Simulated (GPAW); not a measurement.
# σxx against uniaxial strain in zinc-blende BAs (space group 216): C11 (GPAW, LDA)

```xyz
2
Lattice="0.0000 2.3697 2.3697 2.3342 0.0000 2.3697 2.3342 2.3697 0.0000" Properties=species:S:1:pos:R:3 pbc="T T T"
B      0.0000     0.0000     0.0000
As     3.5013     3.5546     3.5546
```

Level of theory: LDA (Perdew-Wang 92), GPAW PAW datasets LDA (gpaw-data 1.0.1) (plane waves; GPAW). Settings: mode = pw; ecut = 1040 eV; xc = LDA; kpts = 14 14 14; mesh shift (steps) = 0 0 0; occupations.name = fermi-dirac; occupations.width = 0.01 eV; nbands = -4; convergence.density = 1e-06 e/electron; convergence.energy = 1e-06 eV/electron; convergence.bands = -2; symmetry.symmorphic = false; symmetry.tolerance = 0.0005; maxiter = 120. The cell above is the first row's. The rows stretch one cube axis (x) by the strain ε and hold the other two. Stress is positive in tension. In all rows fractional positions and the k mesh are held.

| ε (%) | σxx (GPa) |
|---|---|
| -1.5 | -4.39 |
| -1.0 | -2.89 |
| -0.5 | -1.42 |
| 0.0 | 0.04 |
| 0.5 | 1.48 |
| 1.0 | 2.91 |
| 1.5 | 4.32 |
| 2.0 | ? |

**Question.** Fit σxx against ε with a parabola, and predict the withheld value at ε = 2.0.

**Answer.** Least squares gives σxx = 0.040 + 2.9021·ε - 0.0329·ε². Residuals (row less fit): -0.003, 0.005, -0.001, 0.000, -0.003, 0.001, 0.001; standard error 0.003 (degrees of freedom: 4). The slope at ε = 0, 2.9021 GPa per cent, gives C11 ≈ 100 × 2.9021 = 290 GPa, for the static lattice. At the withheld row, σxx = 0.040 + 2.9021 × 2.0 - 0.0329 × 2.0² = 5.713 GPa. The calculation gives 5.71 GPa, which the fit meets to the printed digits. The row lies outside the fitted rows, so this is an extrapolation. From the scatter of the fitted rows alone, a prediction at this place has a standard error of 0.006 GPa, so the miss is 0.5 times that.

Carrying the step between the two nearest rows on in a straight line would have given 5.73, off by 0.02; series whose last step already gives the withheld value aren't shown. The reference cell has the volume at which an earlier scan in this program and functional put its minimum by a fit. The runs keep the symmetry of the cell, so they don't test it for distortions. The unstrained cell stands at a pressure of -0.04 GPa, and the constants belong to that pressure. By symmetry this strain leaves no force on the atoms; the largest in the rows is 0.000 eV/Å. Cutoffs and mesh are single choices, not tested for convergence of this quantity. Series with a scatter that would blur these digits, or in which a gap closes, are not shown. Strain series were run only where this level's volume lies within 10 % of a first guess from the measured size.
